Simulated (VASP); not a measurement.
KTaO3: energy against volume

KTaO3 (cubic perovskite, Pm-3m, 13.079 Å³/atom and stress up to 0.22 GPa in the relaxed cell, cube axes along x, y and z) under an equal strain ε along all three axes. PBE in VASP (plane waves, PAW), 600 eV, 8×8×8 Γ-centred mesh, Gaussian smearing 0.05 eV; ions are relaxed, or left where forces stay under 0.02 eV/Å, within the symmetry of each cell.

Here V stands for volume and E for E less E0.

| volume (Å³/atom) | E less E0 (meV/atom) | pressure (GPa) |
|---|---|---|
| 11.937 | ? | ? |
| 12.310 | 30.29 | 12.86 |
| 12.499 | 16.83 | 9.23 |
| 12.691 | 7.43 | 5.86 |
| 12.884 | 1.89 | 2.71 |
| 13.079 | 0.00 | -0.22 |
| 13.276 | 1.55 | -2.95 |
| 13.476 | 6.43 | -5.48 |
| 13.677 | 14.39 | -7.83 |
| 13.880 | 25.33 | -10.00 |

The 9 complete rows are fitted with the third-order Birch-Murnaghan form, a cubic in V^(-2/3), E against V. With u = V^(-2/3) - 0.180, the rows have u = 0.007569, 0.005673, 0.003796, 0.001956, 0.000143, -0.001644, -0.003413, -0.005147, -0.006856. Least squares gives E = -0.009 - 76.33·u + 533025·u² + 761827·u³. Residuals (row less fit): 0.010, -0.021, 0.006, 0.003, 0.009, -0.004, 0.000, -0.011, 0.006; standard error 0.013 (degrees of freedom: 5). Its minimum lies at u = 0.000072, so V0 = (0.180072)^(-3/2) = 13.09. There d²E/du² = 1066000 and d³E/du³ = 4571000, so B0 = (4/9) × 13.09^(-7/3) × 1066000 × 0.160218 = 188 GPa (the last factor turns the table's units into GPa).

### Question
Estimate the missing E (V = 11.937); what did the run itself give?

### Answer
u = 0.011456, so E = -0.009 - 76.33 × 0.011456 + 533025 × 0.011456² + 761827 × 0.011456³ = 70.216 meV/atom. The calculation gives 70.18 meV/atom, 0.036 meV/atom below the prediction (0.1 % of the range of E in the table). The row lies outside the fitted rows, so this is an extrapolation. From the scatter of the fitted rows alone, a prediction at this place has a standard error of 0.063 meV/atom, so the miss is 0.6 times that.

The primitive cell can neither tilt nor turn polar against its symmetry, as such crystals can under strain. Other structures, which can take over under pressure, weren't tried. The same form fitted to the pressure column gives B0' = 4.5. The pressures are read from the stress, which at a finite plane-wave cutoff lies slightly below -dE/dV (Pulay stress), so they cross zero at a slightly smaller volume than the minimum of E. Rows are the converged runs of the series near zero and its far end; series whose fitted rows scatter by over a few per cent of the range, as at a crossing or softening among them, aren't shown in this form.
